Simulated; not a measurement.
**Defect calculation: Mg on the B site in MgB2 (P6/mmm)**

These are PBE, PAW (plane waves to 420 eV) values and carry that method's errors. Cell and caveats: 108-site cell; 4×4×4 shifted k-points; start: the B site; energies good to tenths of an eV; the relaxation kept the symmetry of the starting site; flagged in the runs: a host that isn't quite at rest in this cell.

Neighbours after relaxation, in Å: of the Mg atom: B 2.14, B 2.14, B 2.15.

Formation energies E_f are those of the neutral cell. Chemical conditions: B-richest allowed (Δμ(B) = -0.15 eV, Δμ(Mg) = -0.083 eV, bounded by MgB4 (Pnma); only phases computed here count, gases as isolated molecules at 0 K); Mg-rich (Δμ(B) = -0.20 eV, Δμ(Mg) = 0.00 eV; only phases computed here count, gases as isolated molecules at 0 K). Reference phases: B: alpha boron, Mg: hcp Mg.

| charge | moment (μB) | largest move off a lattice site (Å) | E_f, B-richest allowed (eV) | E_f, Mg-rich (eV) |
|---|---|---|---|---|
| 0 | not spin-polarised | 0.38 | 4.00 | 3.87 |

Flagged in the runs: a host that isn't quite at rest in this cell.

All states together cost about 18 core-minutes (a rough figure).
